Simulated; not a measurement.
Take ZrB2 (space group P6/mmm, No. 191; relaxed with 0.1 eV smearing) as the base.

```yaml
crystal:
  lattice:
    - [3.17143, 0.00000, 0.00000]
    - [-1.58572, 2.74654, 0.00000]
    - [0.00000, 0.00000, 3.54182]
  atoms:
    - { symbol: Zr, position: [0.00000, 0.00000, 0.00000] }
    - { symbol: B, position: [0.66667, 0.33333, 0.50000] }
    - { symbol: B, position: [0.33333, 0.66667, 0.50000] }
```

Cartesian axes are those of the cell as printed.

The values are results of PBE, PAW, 420 eV (scalar-relativistic without spin-orbit coupling), not measurements.

Before the change:

The band gap is zero and the pressure is 0.0 GPa.

It is then changed as follows: uniaxial strain ε_xx = −1.50 %, all other strain components held at zero, atoms relaxed at fixed cell.

Question: How does this affect the energy relative to the base?

Answer: The energy grows by 4.2 meV/atom.

Question: What does the calculation give for the band gap after the change?

Answer: The band gap is still zero.

Question: What does the calculation give for the pressure after the change?

Answer: The pressure (mean of the normal stresses, compression positive) goes from zero to 3.9 GPa.

No phonon test of stability was made. The final runs are not spin-polarised.
